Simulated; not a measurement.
The parent structure is Zr$_{3}$N$_{4}$ (space group I-43d, No. 220).

```
Zr3N4
1.0
   -3.39128     3.39128     3.39128
    3.39128    -3.39128     3.39128
    3.39128     3.39128    -3.39128
Zr N
6 8
Direct
  0.87500   0.12500   0.75000
  0.62500   0.37500   0.25000
  0.75000   0.87500   0.12500
  0.25000   0.62500   0.37500
  0.12500   0.75000   0.87500
  0.37500   0.25000   0.62500
  0.63394   0.63394   0.63394
  0.36606   0.50000   0.00000
  0.50000   0.00000   0.86606
  0.00000   0.36606   0.50000
  0.86606   0.50000   0.00000
  0.13394   0.13394   0.13394
  0.00000   0.86606   0.50000
  0.50000   0.00000   0.36606
```

Cartesian axes are those of the cell as printed.

The values are results of PBE, scalar-relativistic without spin-orbit coupling, not measurements.

Strains are applied to the cell and any free atomic positions relax; under biaxial strain the out-of-plane vector relaxes too; under stress the whole cell relaxes.

One change was made to it. Results:

The energy hardly moves; the valence-band top at Γ (three highest levels, from the VBM) changes from 0.00, 0.00, 0.00 eV to 0.00, -0.02, -0.02 eV; the gap character is still direct at Γ.

Problem. Which change produced these results?
A. biaxial strain −4.66 %, plane normal [001], relaxed out of plane
B. uniaxial stress, 0.5 GPa compression along x
C. biaxial strain +2.61 %, plane normal [001], relaxed out of plane

Solution. B, uniaxial stress, 0.5 GPa compression along x. For comparison, the energy relative to the base in the other runs: biaxial strain −4.66 %, plane normal [001], relaxed out of plane gives +76 meV/atom; biaxial strain +2.61 %, plane normal [001], relaxed out of plane gives +15 meV/atom.

Gaps are Kohn–Sham eigenvalue differences; semilocal functionals usually give less than the measured gap. Stability under load was not tested beyond the relaxation. k-point labels follow each cell's own Brillouin zone.
